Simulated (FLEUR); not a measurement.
A self-consistent single point of CaF2 (Fm-3m, 3 atoms in the cell) with FLEUR.

Method: PBE, all-electron FLAPW (FLEUR), scalar-relativistic valence run with FLEUR.

```
CaF2
1.0
    0.00000     2.76630     2.76630
    2.76630     0.00000     2.76630
    2.76630     2.76630     0.00000
Ca F
1 2
Direct
  0.00000   0.00000   0.00000
  0.75000   0.75000   0.75000
  0.25000   0.25000   0.25000
```

Reference input (self-consistent single point, DFT, PBE, all-electron FLAPW (FLEUR), scalar-relativistic valence): Kmax = 4 1/bohr; GmaxXC = 16 1/bohr; xcFunctional = pbe; jspins = 1; l_soc = F; mode = hist; fermiSmearingEnergy = 0.0001 Htr; mesh (inpgen div1-3) = 7 7 7; inpgen gamma flag = false; Gmax = 16 1/bohr; numbands = 0; maxIterBroyd = 99. This run's input differs from it in these lines:

```diff
@@ -15,3 +15,3 @@
 &comp jspins=1 /
-&kpt div1=7 div2=7 div3=7 /
+&kpt div1=4 div2=4 div3=4 gamma=t /
 &end /
```

The program printed (abridged):

```
 Iteration:     1   Distance:      13.63530793 me/bohr^3
 Iteration:     2   Distance:      11.77102109 me/bohr^3
 Iteration:     3   Distance:       5.31769246 me/bohr^3
 Iteration:     4   Distance:       4.28989744 me/bohr^3
 Iteration:     5   Distance:       0.74020842 me/bohr^3
   [... 5 lines left out ...]
 Iteration:    11   Distance:       0.00309251 me/bohr^3
 Iteration:    12   Distance:       0.00042763 me/bohr^3
 Iteration:    13   Distance:       0.00042650 me/bohr^3
 Iteration:    14   Distance:       0.00000466 me/bohr^3
 Run finished successfully
 Stop message:
   Structural relaxation: Done

[file out, last iteration]
             iter=     15
[...]
          total density-effective poten   -1.3798745933E+03
          total charge density-energy d   -5.7055768820E+01
 Updated energy parameters for spin:           1
[...]
 fermi energy and band-weighting factors:
    0.439475    0.439475    0.650990

[...]
FERMIE:
          first approx. to ef    (T=0)  :   0.035716 htr   (energy of the highest occ. eigenvalue)
          number of occ. states  (T=0)  :         96
          first approx. to seigv (T=0)  :  -8.950435 htr
          sum of weights of occ. states :  12.000000
          sum of semicore charge        :   0.000000 e
FERHIS:  Fermi-Energy by histogram:
          bandgap                     :   0.264713 htr
   [... lines left out ...]
          charge neutrality (T=0)     :   0.000000    (zero if the highest occ. eigenvalue is "entirely" occupied)
 Direct bandgap for spin            1 :   0.27599986681079763       Htr
 ---->    free energy=                      -880.4194916381 htr
   [... lines left out ...]
      extrapolation for T->0
 ---->    total electron energy=            -880.4194916381 htr
 ***** TOTAL FORCES ON ATOMS *****
 TOTAL FORCE FOR ATOM TYPE=  1  X=  0.000   Y=  0.000   Z=  0.000
                       FX_TOT= 0.000000 FY_TOT= 0.000000 FZ_TOT= 0.000000
 TOTAL FORCE FOR ATOM TYPE=  2  X= -2.614   Y= -2.614   Z= -2.614
                       FX_TOT= 0.000000 FY_TOT= 0.000000 FZ_TOT= 0.000000
 Structural relaxation: Done
```

The run converged in 14 iterations. FLEUR gives forces in its relaxation mode, with a further iteration, so its stop message speaks of a relaxation. Against the reference run the free energy falls by 8.0 meV/atom and the gap on the mesh goes from 7.235 to 7.203 eV.

The starting cell comes from a database of computed structures (which also holds hypothetical and non-ambient phases and stackings), without a prior relaxation at this level. Its lattice was rescaled by a random factor within 2.5 % of one. Values depend on the basis (sphere radii, cutoffs, local orbitals), which need not be converged.
